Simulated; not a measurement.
```yaml
crystal:
  lattice:
    - [3.18693, 0.00000, 0.00000]
    - [0.00000, 3.18693, 0.00000]
    - [1.59347, 1.59347, 2.25350]
  atoms:
    - { symbol: Ga, position: [0.00000, 0.00000, 0.00000] }
    - { symbol: N, position: [0.25000, 0.75000, 0.50000] }
```

Space group of this cell: F-43m, zinc blende. The cell is taken as given; by r2SCAN its mean pressure is -1.2 GPa.

Computed with r2SCAN (plane waves, PAW).

The current runs along the normal of the first two printed vectors; no spin-orbit coupling. Scaled by the factor s: the length along the current (ions clamped). Meshes 14×14×14 and 10×10 across the current in all rows.

| s | mean pressure (GPa) | slowest mid-gap decay constant κ (1/Å) |
|---|---|---|
| 0.97 | 5.0 | 0.162 |
| 1.00 | -1.2 | 0.154 |
| 1.03 | -6.5 | ? |

Question: Take the slope of the slowest mid-gap decay constant κ against ln s from the two given rows, extrapolate to s = 1.03, and say what the run there gives.

Answer: Slope = (0.162 − 0.154) / ln 0.97 = -0.263 1/Å. The line gives 0.154 + (-0.263) × ln 1.03 = 0.146 1/Å. The run gives 0.145 1/Å, 0.001 1/Å under the line, a small part of the predicted step.
